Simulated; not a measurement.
Defect migration in fcc Rh: Rh vacancy, neutral cell. The step: a nearby Rh atom hops onto the vacant site; the atom moves 2.67 Å along (0.00, 0.49, -0.49) of the unit cell; the moving atom starts with neighbours 4 Rh at 2.69, 2 Rh at 2.71, 4 Rh at 2.72, Rh at 2.73 Å and ends with 4 Rh at 2.69, 2 Rh at 2.71, 4 Rh at 2.72, Rh at 2.73 Å. DFT values are from the program (plane-wave PAW, 420 eV unless said) in a cell of 32 host sites, spin-restricted, static, with no finite-size correction. Forms of the defect that were not tried may lie lower. For the PBE band: the saddle point's order was not checked, and it lies on a symmetry element of the cell, where a band can be held.

| Level | Forward barrier (eV) | Cost of the band or of the saddle's single point |
|---|---|---|
| CHGNet universal potential (has no charge state), its own band | 0.67 | - |
| PBE, a 3×3×3 k-point mesh shifted by half a step, band relaxed | 1.75 | about 70 core-minutes (a rough figure) |
| PBE, a 5×5×5 k-point mesh shifted by half a step, same geometries | 1.84 | about 17 core-minutes (a rough figure) |
| r2SCAN at 500 eV, a 3×3×3 k-point mesh shifted by half a step, same geometries | ___ | about 11 core-minutes (a rough figure) |

**Question.** Complete the blanks.

**Answer.** 
- r2SCAN at 500 eV, a 3×3×3 k-point mesh shifted by half a step, same geometries, Forward barrier (eV): 1.73

The program is an electronic-structure code.
